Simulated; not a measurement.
Registries of WTe2 on HfS2 (HfS2 octahedral (1T); WTe2 trigonal-prismatic (1H), a metastable form; layers strained to one cell); energies are over the lowest registry tried, which need not be among these:

A. antiparallel, shifted by (1/3,2/3); facing atoms over hollows or bridges
B. parallel, no shift; facing atoms over hollows or bridges
C. parallel, shifted by (2/3,1/3); facing Te atop S
D. antiparallel, no shift; facing Te atop S

The numbers are results of PBE+D3(BJ) (plane waves to 420 eV, PAW), not measurements. No spin–orbit coupling; with elements this heavy it can move edges by tenths of an eV. A dipole correction is on.

### Question
Order them by energy over the lowest registry, lowest first.

### Answer
B (0.0 meV/Å²), A (0.3 meV/Å²), C (9.2 meV/Å²), D (9.6 meV/Å²)
